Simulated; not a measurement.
BeS (model structure, started from the rocksalt type, Fm-3m, No. 225, 2 atoms in the cell), treated with HSE06 form with 50 % exact exchange (plane waves, PAW).

Run with plane-wave cutoff 460 eV, 10×10×10 k mesh, Fermi–Dirac smearing 0.01 eV, scalar-relativistic PAW data made under PBE.

Cell (relaxed with PBEsol):

```cif
data_Be4S4
_chemical_formula_sum 'S4 Be4'
_space_group_name_H-M_alt 'Fm-3m'
_space_group_IT_number 225
_space_group_name_Hall '-F 4 2 3'
_cell_length_a 4.58983
_cell_length_b 4.58983
_cell_length_c 4.58983
_cell_angle_alpha 90.000
_cell_angle_beta 90.000
_cell_angle_gamma 90.000
loop_
_atom_site_label
_atom_site_type_symbol
_atom_site_symmetry_multiplicity
_atom_site_Wyckoff_symbol
_atom_site_fract_x
_atom_site_fract_y
_atom_site_fract_z
_atom_site_occupancy
S1 S 4 a 0.00000 0.00000 0.00000 1
Be1 Be 4 b 0.50000 0.50000 0.50000 1
```
(The calculation used a cell of 2 atoms; values per cell refer to that cell.)

Give the computed band gap, smallest direct gap on the k points sampled and direct gap at Γ.


- band gap = 2.60 eV (indirect)
- smallest direct gap on the k points sampled = 6.50 eV
- direct gap at Γ = 8.37 eV

Note: the relaxation could raise the start's symmetry but not lower it, so the cell can be a saddle point.

It cost very roughly 2.2 core-minutes of CPU time.

A model structure was made by putting elements into a prototype or built by hand; it is no filed structure, need not be a known phase, and can be a saddle point held by its symmetry.
